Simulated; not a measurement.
Functionals compared on the (11-21) surface of Ti3Al in its 1x1 cell (cut with top plane Al + 3 Ti, bottom plane Al + 3 Ti), outermost plane spacing 1.22 Å in the ideal cut, in the program (plane waves, PAW). The structure was relaxed with PBE; the other rows are single points on it, each with its references at the same level. Cutoff 420 eV (500 eV for r2SCAN).

Slab: 36 atoms, Al9Ti27, 9.8 Å thick at the start (thin: gaps and levels are the slab's own); k 5x5x1, smearing 0.1 eV, dipole-corrected; all atoms relaxed; start symmetry kept, larger cells not searched; no spin, no spin-orbit, no U. These notes are the PBE run's.

| functional | surface energy (J/m²) | work function of the top face (eV) | rough cost of the single point |
|---|---|---|---|
| PBE | 2.17 | 3.78 | – |
| LDA | [?] | [?] | around 11 core-minutes (rough) |
| PBEsol | 2.36 | 3.84 | about 12 core-minutes (a rough figure) |
| RPBE | 2.03 | 3.66 | about 12 core-minutes (a rough figure) |
| r2SCAN | 2.36 | 3.80 | very roughly 22 core-minutes |

What belongs in the gaps?


- LDA, surface energy (J/m²): 2.42
- LDA, work function of the top face (eV): 3.99

The program is a code for electronic structure.
